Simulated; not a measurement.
# Effective masses and thermopower of GaP under load (space group R3m)

Here is the system:

```
GaP
1.0
    0.02708     2.74014     2.74014
    2.74014     0.02708     2.74014
    2.74014     2.74014     0.02708
Ga P
1 1
Direct
  0.00066   0.00066   0.00066
  0.24934   0.24934   0.24934
```

Level of theory: PBEsol with spin-orbit coupling, rigid bands (plane waves, PAW). Condition of this run: uniaxial stress along [111] of -2 GPa (compression positive) (the target of the relaxation). Cell: cell and atoms relaxed with PBEsol, then loaded as said.

| Quantity | Value |
|---|---|
| band gap | 1.39 eV |
| electron conductivity mass (300 K, dilute) | 0.35 mₑ |
| hole conductivity mass (300 K, dilute) | 0.44 mₑ |
| effective density of states N_c (300 K) | 4.5e19 cm⁻³ |
| effective density of states N_v (300 K) | 1.2e19 cm⁻³ |
| density-of-states mass, electrons | 1.47 mₑ |
| density-of-states mass, holes | 0.61 mₑ |
| Seebeck coefficient, n-type 1e19 cm⁻³, 300 K | -350 μV/K |
| highest n-type power factor at 300 K for τ = 10 fs (along the Cartesian axes x, y and z, which are alike here, not along or across [111]; densities from 1e16 to 1e21 cm⁻³ tried, whether or not they can be reached) | 24 μW/(cm·K²) at 3e20 cm⁻³ |
| Seebeck coefficient, p-type 1e19 cm⁻³, 300 K | 292 μV/K |
| highest p-type power factor at 300 K for τ = 10 fs (along the Cartesian axes x, y and z, which are alike here, not along or across [111]; densities from 1e16 to 1e21 cm⁻³ tried, whether or not they can be reached) | 13.1 μW/(cm·K²) at 3e20 cm⁻³ |

Rigid bands; masses and Seebeck coefficients take one relaxation time τ for all states and one kind of carrier; polarons and phonon drag are left out.
